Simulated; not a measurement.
Consider CsPbBr3 in the cubic perovskite structure (space group Pm-3m, No. 221; a = 5.872 Å).

It is then changed as follows: full substitution Cs → Na, then cell and atoms are relaxed.

Levels (PAW): PBEsol (420 eV, no SOC); r2SCAN (500 eV, no spin-orbit coupling).

The geometry is relaxed with PBEsol.

* **PBEsol lowest conduction level above the VBM at special points**: Γ 1.40 eV; R 1.40 eV; M 1.95 eV; X 2.42 eV
* **PBEsol pressure**: 0.0 kbar
* **PBEsol gap character**: direct at R

With r2SCAN at the same geometry, the lowest conduction level above the VBM at special points becomes Γ 1.88 eV; R 1.86 eV; M 2.39 eV; X 2.86 eV (PBEsol: Γ 1.40 eV; R 1.40 eV; M 1.95 eV; X 2.42 eV); the pressure goes from zero to 7.4 kbar; the gap character remains direct at R.

Single points use the geometry relaxed with PBEsol. Their cutoffs differ, which shifts pressures a little. With Pb present, leaving out spin-orbit coupling can change the band edges. Whether these cells are dynamically stable was not tested. As relaxed here, NaPbBr3 is a hypothetical phase, not in the database extracts checked. Many cubic perovskites are stable only at high temperature; tilts and polar distortions were not tested. This is not the structure that CsPbBr3 has at room temperature and ambient pressure.
